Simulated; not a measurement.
The reference is ZrC in the rock salt structure (space group Fm-3m, No. 225; relaxed with 0.1 eV smearing).

```
ZrC
1.0
    0.00000     2.35441     2.35441
    2.35441     0.00000     2.35441
    2.35441     2.35441     0.00000
Zr C
1 1
Cartesian
  0.00000   0.00000   0.00000
  2.35441   2.35441   2.35441
```

Cartesian axes are those of the cell as printed.

Level of theory: PBE/PAW, no SOC.

Before the change:

* **Shortest interatomic distance**: 2.354 Å

Now apply this change: tensile biaxial strain of 2.08 % in the plane normal to [111], as in epitaxy on a mismatched substrate; the out-of-plane cell vector and the atoms relax.

Task: How does this affect the ratio −ε⊥/ε∥?

Result: The ratio −ε⊥/ε∥ amounts to 0.56.

Task: What happens to the energy relative to the base?

Result: The energy rises by 16 meV/atom.

Task: Estimate the effect on the shortest interatomic distance.

Result: The shortest interatomic distance increases by 0.024 Å (2.354 Å → 2.378 Å).

Whether these cells are dynamically stable was not tested. All final runs are without spin polarisation.
